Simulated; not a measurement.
The reference is InSb in the zinc blende structure (space group F-43m, No. 216; a = 6.450 Å). Axes: x, y, z lie along the cube axes.

Structures relaxed with plane-wave PAW DFT at the LDA level (unnamed code 420 eV), no spin-orbit coupling.

Base:

Simulated powder pattern, Cu Kα, λ = 1.54184 Å (kinematic, ideal powder, no thermal factors, no anomalous dispersion; the 14 strongest lines at most, above 2 %, up to 2θ = 90°):

| 2θ (°) | I/Imax (%) | hkl |
|---|---|---|
| 23.90 | 100 | (111) |
| 39.52 | 79 | (220) |
| 46.71 | 49 | (311) |
| 57.12 | 13 | (400) |
| 62.80 | 20 | (331) |
| 71.69 | 26 | (422) |
| 76.79 | 14 | (511) |
| 85.09 | 8.4 | (440) |

One thing is altered: a pure shear with ε_xy = ε_yx = 0.0114, atoms relaxed at fixed cell.

After the change:

Simulated powder pattern, Cu Kα, λ = 1.54184 Å (kinematic, ideal powder, no thermal factors, no anomalous dispersion; the 14 strongest lines at most, above 2 %, up to 2θ = 90°):

```
2θ (°)  d (Å)  I/Imax (%)       hkl
------  -----  ----------  --------
23.71   3.752          94     (111)
24.08   3.695          95  (1 -1 1)
39.06   2.306          26     (220)
39.52   2.280         100     (202)
39.99   2.254          24  (2 -2 0)
46.41   1.957          32     (311)
46.61   1.949          17   (1 1 3)
46.81   1.941          14  (1 -1 3)
47.03   1.932          29  (3 -1 1)
57.13   1.612          25     (400)
62.56   1.485          12   (3 1 3)
63.06   1.474          13  (3 -1 3)
71.07   1.326          17     (422)
72.33   1.306          16  (4 -2 2)
```

The indices refer to the base's conventional cell; one index is shown for lines that coincide. The space group is now Imm2 (No. 44).

The cells carry an imposed strain or load. Stability against distortions was not tested. The final runs are not spin-polarised.
